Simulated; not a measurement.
Base system: HgS in the zinc blende structure (space group F-43m, No. 216; a = 5.9918 Å). Axes: x, y, z lie along the cube axes.

The values are results of PBE (plane waves to 420 eV, PAW, scalar-relativistic without spin-orbit coupling), not measurements.

Strains are applied to the cell and any free atomic positions relax; under biaxial strain the out-of-plane vector relaxes too.

One change was made to it. Results:

```csv
quantity,base,after
"pressure (mean of the normal stresses, compression positive)",0.0 GPa,1.2 GPa
energy relative to the base (free energy F),0 meV/atom,+6.6 meV/atom
shortest interatomic distance,2.595 Å,2.567 Å
```

Task: Which of these changes matches the shifts?
A) biaxial strain −4.38 %, plane normal [110], relaxed out of plane
B) biaxial strain −2.12 %, plane normal [111], relaxed out of plane
C) biaxial strain −3.86 %, plane normal [111], relaxed out of plane
D) biaxial strain −0.32 %, plane normal [001], relaxed out of plane

Result: B, biaxial strain −2.12 %, plane normal [111], relaxed out of plane. For comparison, the energy relative to the base in the other runs: biaxial strain −3.86 %, plane normal [111], relaxed out of plane gives +22 meV/atom; biaxial strain −0.32 %, plane normal [001], relaxed out of plane gives +0.1 meV/atom; biaxial strain −4.38 %, plane normal [110], relaxed out of plane gives +25 meV/atom.

A case with no gap was solved on a k-mesh chosen for an insulator, which is coarse for it. Whether these cells are dynamically stable was not tested. The final runs are not spin-polarised.

The program is a quantum-chemistry and plane-wave code.
